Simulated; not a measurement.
Start of a relaxation of (Li,Na)NbO3 alloy cell Li3NaNb4O12 (LiNbO3 type start), prepared with a machine-learned potential:

```
CELL_PARAMETERS angstrom
      0.00000    -6.13188    -4.69655
     -5.31369     3.06767    -4.69882
      5.31369     3.06767    -4.69882
ATOMIC_POSITIONS crystal
  Na 0.76301 0.76566 0.26381
  Li 0.78121 0.27993 0.78104
  Li 0.28458 0.78039 0.78218
  Li 0.27808 0.28163 0.28410
  Li 0.28121 0.28104 0.77993
  Na 0.26301 0.76381 0.26566
  Li 0.78458 0.28218 0.28039
  Li 0.77808 0.78410 0.78163
  Nb 0.50826 0.50005 0.99851
  Nb 0.49560 0.99924 0.49869
  Nb 0.99826 0.49308 0.50636
  Nb 0.99694 0.00617 0.99493
  Nb 0.99560 0.99869 0.49924
  Nb 0.00826 0.49851 0.00005
  Nb 0.49826 0.00636 0.99308
  Nb 0.49694 0.49493 0.50617
  O  0.72923 0.03654 0.42256
  O  0.74101 0.54064 0.91935
  O  0.23416 0.04046 0.91764
  O  0.23450 0.51603 0.42849
  O  0.92434 0.72941 0.53870
  O  0.91668 0.23867 0.03234
  O  0.43128 0.73643 0.02242
  O  0.41686 0.23320 0.53694
  O  0.02065 0.93231 0.23118
  O  0.03847 0.41329 0.73988
  O  0.53212 0.92135 0.73202
  O  0.54316 0.42642 0.23478
  O  0.03212 0.23202 0.42135
  O  0.04316 0.73478 0.92642
  O  0.53847 0.23988 0.91329
  O  0.52065 0.73118 0.43231
  O  0.22923 0.92256 0.53654
  O  0.24101 0.41935 0.04064
  O  0.73450 0.92849 0.01603
  O  0.73416 0.41764 0.54046
  O  0.91686 0.03694 0.73320
  O  0.93128 0.52242 0.23643
  O  0.42434 0.03870 0.22941
  O  0.41668 0.53234 0.73867
```

All values below come from PBE (plane waves to 420 eV, PAW). Scalar-relativistic, without spin–orbit coupling; the runs are not spin-polarised. Its k-point mesh 3×3×3, Fermi–Dirac width 0.01 eV.

Held fixed: nothing of the cell; free forces relaxed under 0.03 eV/Å.

Q: What does it relax into, and how much energy is released?

A: The energy falls by 0.157 eV, and the end has space group Cc, which the start had and the run cannot lower.

```
CELL_PARAMETERS angstrom
      0.00000    -6.11902    -4.66299
     -5.30394     3.06455    -4.66956
      5.30394     3.06455    -4.66956
ATOMIC_POSITIONS crystal
  Na 0.76344 0.76554 0.26423
  Li 0.78207 0.27902 0.78211
  Li 0.28534 0.78060 0.78141
  Li 0.27670 0.28334 0.28415
  Li 0.28207 0.28211 0.77902
  Na 0.26344 0.76423 0.26554
  Li 0.78534 0.28141 0.28060
  Li 0.77670 0.78415 0.78334
  Nb 0.50797 0.49964 0.99854
  Nb 0.49581 0.99982 0.49952
  Nb 0.99821 0.49372 0.50628
  Nb 0.99731 0.00620 0.99486
  Nb 0.99581 0.99952 0.49982
  Nb 0.00797 0.49854 0.99964
  Nb 0.49821 0.00628 0.99372
  Nb 0.49731 0.49486 0.50620
  O  0.72796 0.03582 0.42530
  O  0.73946 0.53950 0.92154
  O  0.23351 0.03878 0.91998
  O  0.23311 0.51505 0.42993
  O  0.92669 0.72856 0.53678
  O  0.91903 0.23699 0.03098
  O  0.43331 0.73483 0.02101
  O  0.41855 0.23242 0.53583
  O  0.02010 0.93471 0.22993
  O  0.03816 0.41584 0.73847
  O  0.53036 0.92302 0.73096
  O  0.54129 0.42817 0.23342
  O  0.03036 0.23096 0.42302
  O  0.04129 0.73342 0.92817
  O  0.53816 0.23847 0.91584
  O  0.52010 0.72993 0.43471
  O  0.22796 0.92530 0.53582
  O  0.23946 0.42154 0.03950
  O  0.73311 0.92993 0.01505
  O  0.73351 0.41998 0.53878
  O  0.91855 0.03583 0.73242
  O  0.93331 0.52101 0.23483
  O  0.42669 0.03678 0.22856
  O  0.41903 0.53098 0.73699
```
